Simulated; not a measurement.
Start from BP in the zinc blende structure (space group F-43m, No. 216).

```
CELL_PARAMETERS angstrom
      0.00000     2.26828     2.26828
      2.26828     0.00000     2.26828
      2.26828     2.26828     0.00000
ATOMIC_POSITIONS crystal
  B  0.00000 0.00000 0.00000
  P  0.25000 0.25000 0.25000
```

The values are results of Kohn–Sham DFT with the r2SCAN functional, run with PAW and 500 eV plane waves, no spin-orbit coupling, not measurements.

Before the change:

| Property | Result |
|---|---|
| Smallest direct gap | 3.60 eV |
| Width of the top valence band | 5.74 eV |

One thing is altered: an isotropic linear strain of +1.50 %; the atoms relax in the strained cell.

What does the calculation give for the smallest direct gap, width of the top valence band and mean deformation potential ΔEg/Δln V of the fundamental gap, which is indirect, after the change?

The smallest direct gap drops by 0.06 eV to 3.54 eV; the width of the top valence band shrinks by 0.26 eV, from 5.74 eV to 5.48 eV; the indirect fundamental gap, from Γ to a point between Γ and X, instead widens from 1.41 eV to 1.47 eV, so its mean deformation potential ΔEg/Δln V comes out as +1.4 eV.

No phonon test of stability was made.
